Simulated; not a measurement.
Adsorption energy and surface dipole of F on the 1x1 (100) surface of rock-salt ZrC (cut with top plane C + Zr), one in a 1x1 cell, started at the site 'top Zr', worked from the runs' numbers; total energies count from the potentials' own zero.

Host crystal: rock-salt ZrC, a metal or without a clear band gap (PBE).

These are PBE (plane waves to 420 eV, PAW) values and carry that method's errors.

Model: 9-atom slab, 7.0 Å thick at the start under the adsorbate (thin: gaps and levels are the slab's own), 8x8x1 mesh, Fermi-Dirac 0.1 eV, dipole correction, 4 atoms held, the rest relaxed; held to the start's symmetry, so lower structures may exist; no spin, no spin-orbit, no U, no dispersion correction. At the end it is bonded to Zr. In PBE it is, or lies within 0.03 eV of, the lowest of the starts that converged.

```csv
quantity,value
slab with the adsorbate,-18552.161 eV
"clean slab, same cell and mesh",-17743.739 eV
"reference, ½ F2(g)",-805.593 eV
area of the cell,11.09 Å²
change of the step from the bottom to the top vacuum level,4.591 eV
```

**Question.** What is the adsorption energy against this reference?

**Answer.** E(slab + adsorbate) − E(slab) − E(reference) = -2.83 eV, so in this state the adsorbate is more stable than in the reference, at a coverage of 9.02 a nm².

**Question.** What dipole does adsorption add to the slab along the outward normal (Helmholtz relation, ε₀ = 0.005526 e/(V·Å))?

**Answer.** p = −ε₀·A·ΔV = -0.281 e·Å = -1.35 D; its negative end points to the vacuum, which raises the vacuum level.
